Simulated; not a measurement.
The parent structure is V$_{2}$O$_{3}$ in the corundum structure (space group R-3c, No. 167; ferromagnetic).

```cif
data_O18V12
_chemical_formula_sum 'V12 O18'
_space_group_name_H-M_alt 'R-3c :H'
_space_group_IT_number 167
_space_group_name_Hall '-R 3 2"c'
_cell_length_a 4.77517
_cell_length_b 4.77517
_cell_length_c 14.23390
_cell_angle_alpha 90.000
_cell_angle_beta 90.000
_cell_angle_gamma 120.000
loop_
_atom_site_label
_atom_site_type_symbol
_atom_site_symmetry_multiplicity
_atom_site_Wyckoff_symbol
_atom_site_fract_x
_atom_site_fract_y
_atom_site_fract_z
_atom_site_occupancy
V1 V 12 c 0.00000 0.00000 0.16030 1
O1 O 18 e 0.32568 0.32568 0.25000 1
```
(The calculation used a cell of 10 atoms; values per cell refer to that cell.)

The values are results of PBEsol (PAW, without spin-orbit coupling), earlier PAW set, not measurements.

The change: the cell is scaled by 0.9816 in all directions; the atoms relax in the strained cell.

Problem. Predict the new largest internal atomic displacement.

Solution. The largest internal atomic displacement amounts to 0.017 Å.

Problem. What does the calculation give for the energy relative to the base after the change?

Solution. The energy rises by 24 meV/atom.

The magnetic state is the one reached from the starting moments; the real material's order can differ, and small cells can't hold many antiferromagnetic ones. Stability against distortions was not tested. No Hubbard U is applied, and correlation can decide whether such a compound is a metal. The base started in C2/c and relaxed to R-3c at this level.
